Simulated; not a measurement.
The starting structures come from a database of crystals and need not be the phases stable at ambient conditions.

Given:

```yaml
crystal:
  lattice:
    - [-1.69412, 1.69412, 4.37765]
    - [1.69412, -1.69412, 4.37765]
    - [1.69412, 1.69412, -4.37765]
  atoms:
    - { symbol: Mn, position: [0.00000, 0.00000, 0.00000] }
    - { symbol: Au, position: [0.66033, 0.66033, 0.00000] }
    - { symbol: Au, position: [0.33967, 0.33967, 0.00000] }
```

Space group of this cell: I4/mmm. The cell is taken as given; by PBEsol its mean pressure is -6.3 GPa.

Signs of the converged moments (0: under 0.4 μB), in the order of the atoms: + 0 0.

Level of theory: PBEsol with self-consistent spin-orbit coupling (plane waves, PAW).

Varied: the period of the mesh. Costs are rough processor-time ratios of whole runs on one shared host; the tightest setting serves as the reference and is not exact either. The collinear ferromagnetic order is imposed; real MnAu₂ orders in a spiral.

```csv
setting,rough cost against the tightest,anisotropy energy E(a) − E(c) a cell (meV)
10×10×10,about 1/20,0.04
14×14×14,about 1/7,-0.52
18×18×18,about 1/4,-0.43
22×22×22,about 1/2,-0.385
28×28×28,1,?
```

Problem. Estimate from the trend what the tightest setting gives. Which is the loosest setting from which on the anisotropy energy E(a) − E(c) a cell stays within 0.0077 meV of that, and at what cost?

Solution. The tightest setting gives -0.383 meV. 22×22×22 suffices; its cost against the tightest setting's is about 1/2. The loosest setting misses by 0.42 meV.
